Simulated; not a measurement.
The reference is NaI in the rock salt structure (space group Fm-3m, No. 225).

```yaml
crystal:
  lattice:
    - [0.00000, 3.26452, 3.26452]
    - [3.26452, 0.00000, 3.26452]
    - [3.26452, 3.26452, 0.00000]
  atoms:
    - { symbol: I, position: [0.00000, 0.00000, 0.00000] }
    - { symbol: Na, position: [0.50000, 0.50000, 0.50000] }
```

Cartesian axes are those of the cell as printed.

Method: PBE, PAW, cutoff 420 eV, without spin-orbit coupling.

Free-standing slabs (2 atom(s) a layer) normal to the z axis with 15 Å of vacuum; in-plane cell held at bulk.

One change was made to it. Results:

The gap character comes out as direct at Γ; the shortest interatomic distance falls by 0.108 Å, from 3.265 Å to 3.157 Å; the band gap rises by 0.148 eV (3.58 eV → 3.72 eV).

Question: Which change produced these results?
A) 7 layers
B) 1 layer
C) 3 layers
D) 2 layers

Answer: C, 3 layers. For comparison, the band gap in the other runs: 1 layer gives 3.64 eV; 2 layers gives 3.82 eV; 7 layers gives 3.63 eV.

Spin-orbit coupling, missing from the scalar runs, can matter with I. Stability against distortions was not tested. k-point labels follow each cell's own Brillouin zone.
